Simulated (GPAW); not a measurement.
## Short convergence ladders for MoS2 (R3m, 3 atoms in the cell)

```yaml
crystal:
  lattice:
    - [1.60011, 0.92382, 6.51451]
    - [-1.60011, 0.92382, 6.51451]
    - [0.00000, -1.84765, 6.51451]
  atoms:
    - { symbol: Mo, position: [0.99978, 0.99978, 0.99978] }
    - { symbol: S, position: [0.41294, 0.41294, 0.41294] }
    - { symbol: S, position: [0.25330, 0.25330, 0.25330] }
```

Base method: PBE, GPAW PAW datasets PBE (gpaw-data 1.0.1) (plane waves; GPAW 25.7.0).

Base settings: mode = pw; ecut = 550 eV; xc = PBE; kpts = 4 4 4; mesh shift (steps) = 0 0 0; occupations.name = fermi-dirac; occupations.width = 0.01 eV; nbands = -6; convergence.forces = 0.001 eV/Å; convergence.bands = -4.

The count of work is k-points × plane waves × bands × iterations; it is no time. Core times come from one kind of shared machine, to one figure; runs under 30 s give none.

**The force threshold of a relaxation**

On MoS2 (R3m, 3 atoms in the cell): one atom moved by 0.15 angstrom.

In this ladder: convergence.density = 1e-05 e/electron; optimizer = BFGS.

The mesh stays at the base's, so the ladder's end is converged at best in this setting alone.

Only quantities that move along the ladder and can be compared are tabulated.

| fmax | free energy less the last step's (meV/atom) | largest force left (eV/Å) | relaxation steps | core time / last (rough) |
|---|---|---|---|---|
| 0.2 eV/Å | 0.27 | 0.1365 | 2 | 0.8 |
| 0.05 eV/Å | 0.00 | 0.0009 | 4 | 1 |
| 0.02 eV/Å | 0.00 | 0.0009 | 4 | 1.0 |
| 0.001 eV/Å | 0.00 | 0.0009 | 4 | 1 |

Coarsest fmax that holds the free energy within 0.2 meV/atom of the last step, with all finer ones: 0.05 eV/Å; the step before is off by 0.27 meV/atom.

Coarsest fmax that holds the largest force left within 0.01 eV/Å of the last step, with all finer ones: 0.05 eV/Å; the step before is off by 0.14 eV/Å.

**The size of the supercell around a displaced atom**

On MoS2 (R3m, 6 atoms in the cell), and larger cells.

Steps: 2 x 1 x 1 supercell, one Mo atom moved by 0.02 angstrom along z; 2 x 2 x 1 supercell, one Mo atom moved by 0.02 angstrom along z; 2 x 2 x 2 supercell, one Mo atom moved by 0.02 angstrom along z. The mesh is thinned in proportion. The last step only moves the displaced atom's images in other layers further away: within its own layer they stay as near as in the 2 x 2 x 1 supercell, so convergence with the in-plane size is not shown.

Only quantities that move along the ladder and can be compared are tabulated.

| atoms | largest change of a force by the displacement (eV/Å) | count of work / last | core time / last (rough) |
|---|---|---|---|
| 6 | 0.5264 | 0.072 | 0.07 |
| 12 | 0.5026 | 0.49 | 0.4 |
| 24 | 0.5034 | 1.0 | 1 |

Smallest size that holds the largest change of a force by the displacement within 0.005 eV/Å of the last step, with all finer ones: 12, at about 0.4 of the last step's time; the step before is off by 0.023 eV/Å.

On the base run: the starting cell comes from a database of computed structures (which also holds hypothetical and non-ambient phases and stackings), without a prior relaxation at this level. Its lattice was rescaled by up to half a per cent. Spin polarisation is off.
